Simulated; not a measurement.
Data:

```yaml
crystal:
  lattice:
    - [0.00000, 3.10772, 3.61485]
    - [3.10772, 0.00000, 3.61485]
    - [3.10772, 3.10772, 0.00000]
  atoms:
    - { symbol: Cd, position: [0.00000, 0.00000, 0.00000] }
    - { symbol: Te, position: [0.25000, 0.25000, 0.25000] }
```

Level of theory: r2SCAN with spin-orbit coupling, rigid bands (plane waves, PAW). Condition of this run: uniaxial stress along [001] of -3.5 GPa (compression positive) (the target of the relaxation). Cell: cell and atoms relaxed with PBEsol, then loaded as said.

### Question
Predict the electron conductivity mass (n e² τ/σ) at 300 K, by direction if it differs.

### Answer
0.083 (x), 0.083 (y), 0.094 (z) mₑ.

### Question
What conductivity effective mass do dilute holes have at 300 K?

### Answer
0.187 (x), 0.187 (y), 0.63 (z) mₑ.

### Question
And the band gap?

### Answer
0.62 eV at this level; semilocal functionals usually fall short of the measured gap.

Rigid bands, one relaxation time for all states, no polarons. Geometry: cell and atoms relaxed with PBEsol.
